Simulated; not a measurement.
Nb2O5 (C2/m, No. 12, 7 atoms in the cell; start mp-1595) was calculated with PBEsol (plane waves, PAW).

Run with plane-wave cutoff 520 eV, 10×10×8 k mesh (along the axes of the cell as run), Fermi–Dirac smearing 0.01 eV, no spin polarisation, scalar-relativistic PAW data made under PBE.

Cell (relaxed at this level):

```
Nb2O5
1.0
    6.43425    -1.91017     0.01027
    6.43425     1.91017     0.01027
   -0.05187     0.00000     3.95760
Nb O
2 5
Cartesian
 10.93311   0.00000   3.72835
  1.88351   0.00000   0.24979
 10.92759   0.00000   1.94371
  1.88904   0.00000   2.03443
  0.00000   0.00000   0.00000
  8.81271   0.00000   0.02887
  4.00391   0.00000   3.94927
```

Q: Estimate the band gap, smallest direct gap on the k points sampled and Γ–Γ gap that the calculation returns.

A: 
- band gap: 2.17 eV
- smallest direct gap on the k points sampled: 2.90 eV
- Γ–Γ gap: 3.12 eV

Spin–orbit coupling is not included.

Computed values are for the static lattice.

It cost about 100 core-seconds (a rough figure) of CPU time.

A start named mp-… is a Materials Project structure, which need not be a measured phase.
